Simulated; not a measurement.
Step by step: formation energy of BN (P6₃/mmc) from the elements

Subject: the formation energy of BN (P6₃/mmc) from the elements. Reaction: B (R-3m) + 1/2 N2 (gas) → BN (P6₃/mmc). A negative value means that the right-hand side lies lower. The value is per atom of the solid.

BN (P6₃/mmc), 4 atoms in the cell; this is a cell whose start was taken from, or built on, an entry of a structure database, and that this text hasn't matched to a measured one. Conventional cell: a = b = 2.506 Å, c = 7.103 Å, α = β = 90.00°, γ = 120.00°.

Method: PAW, neutral cells at 0 K with nuclei at rest, on structures from PBE+D3(BJ). The program runs with its default PAW set. Other levels take these structures. The lattices are those relaxed with PBE+D3(BJ), so at other levels the solids can be strained, which adds to the spread.

Total energies of the cells in eV, at zero smearing width. They compare only within one column; the weights balance every element.

```json
[
 {"cell": "BN (P6₃/mmc)", "atoms": "4", "weight": "+6", "r2SCAN+D4": "-1088.47076", "LDA": "-1052.63530"},
 {"cell": "B (R-3m)", "atoms": "12", "weight": "−1", "r2SCAN+D4": "-1879.72173", "LDA": "-1797.26837"},
 {"cell": "N2 (gas)", "atoms": "2", "weight": "−6", "r2SCAN+D4": "-769.62015", "LDA": "-747.14618"}
]
```

r2SCAN+D4: 6 × (-1088.47076) − (-1879.72173) − 6 × (-769.62015) = -33.382 eV; dividing by 24 atoms gives -1.39 eV/atom.

LDA: 6 × (-1052.63530) − (-1797.26837) − 6 × (-747.14618) = -35.666 eV; dividing by 24 atoms gives -1.49 eV/atom.

What follows from the r2SCAN+D4 value: A formula unit of BN has 2 atoms, so it forms with -1.3909 × 2 = -2.782 eV, or -268.4 kJ/mol at 96.485 kJ/mol per eV.
